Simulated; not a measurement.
The reference is Ti₃Al (space group P6_3/mmc, No. 194; a = 5.755 Å, c = 4.655 Å). Axes: x lies along a and z along c of the hexagonal cell.

(Cell as relaxed with PBE.)

Levels (PAW, earlier PAW set): PBE (420 eV, spin-orbit coupling left out); r2SCAN (500 eV, without spin-orbit coupling).

Each level relaxes its own structure.

```
base                      PBE    r2SCAN
-------------------  --------  --------
volume per atom      16.69 Å³  16.56 Å³
lattice parameter a   5.755 Å   5.747 Å
band gap                 zero      zero
```

Now apply this change: the cell is compressed by 4.87 % along y with no lateral relaxation; the atoms relax in the strained cell.

```csv
quantity,PBE,r2SCAN
"pressure (mean of the normal stresses, compression positive)",6.3 GPa,6.6 GPa
energy relative to the base (free energy F),+26 meV/atom,+27 meV/atom
largest internal atomic displacement,0.063 Å,0.066 Å
```

PBE's pressure lies 0.3 GPa below r2SCAN's; PBE's energy relative to the base lies 1.3 meV/atom below r2SCAN's. Neither level is exact; r2SCAN is the comparison here, not a measurement.

Stability against distortions was not tested. All final runs are without spin polarisation.
